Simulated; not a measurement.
AlAs, response to strain

Start from AlAs in the wurtzite structure (space group P6_3mc, No. 186; a = 4.041 Å, c = 6.644 Å; a model cell, its experimental status unchecked). Axes: x lies along a and z along c of the hexagonal cell.

Strains are applied to the cell and any free atomic positions relax; under biaxial strain the out-of-plane vector relaxes too.

Calculations: unnamed code, PBE, PAW, cutoff 420 eV, spin-orbit coupling left out.

Computed cases, in order: biaxial strain −1.05 %, plane normal [001], relaxed out of plane; the unstrained base; biaxial strain +4.29 %, plane normal [001], relaxed out of plane; biaxial strain +4.36 %, plane normal [001], relaxed out of plane.

Question: Between which two neighbouring cases does the gap turn between direct and indirect?

Answer: Between biaxial strain −1.05 %, plane normal [001], relaxed out of plane (1.64 eV, indirect, Γ → L–M (20 % along)) and the unstrained base (1.70 eV, direct at Γ). The whole series: biaxial strain −1.05 %, plane normal [001], relaxed out of plane: 1.64 eV, indirect, Γ → L–M (20 % along); the unstrained base: 1.70 eV, direct at Γ; biaxial strain +4.29 %, plane normal [001], relaxed out of plane: 0.82 eV, direct at Γ; biaxial strain +4.36 %, plane normal [001], relaxed out of plane: 0.80 eV, direct at Γ.

Stability against distortions was not tested. This is not the structure that AlAs has at room temperature and ambient pressure.
